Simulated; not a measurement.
Start from LiNbO₂ (space group P6_3/mmc, No. 194; a = 2.892 Å, c = 10.393 Å).

One thing is altered: the cell is scaled by 1.0116 in all directions, atoms relaxed at fixed cell.

Levels (PAW): PBEsol (420 eV, no spin-orbit coupling); r2SCAN (500 eV, scalar-relativistic without spin-orbit coupling); HSE06 (420 eV, without spin-orbit coupling).

At the geometry relaxed with PBEsol, these levels gave the following band gaps, in shuffled order: (a) 2.37 eV, (b) 1.61 eV, (c) 1.81 eV.

**Question.** Match each gap to its level.

**Answer.** (a) HSE06; (b) PBEsol; (c) r2SCAN.

Single points use the geometry relaxed with PBEsol. The cells carry an imposed strain or load. Whether these cells are dynamically stable was not tested.
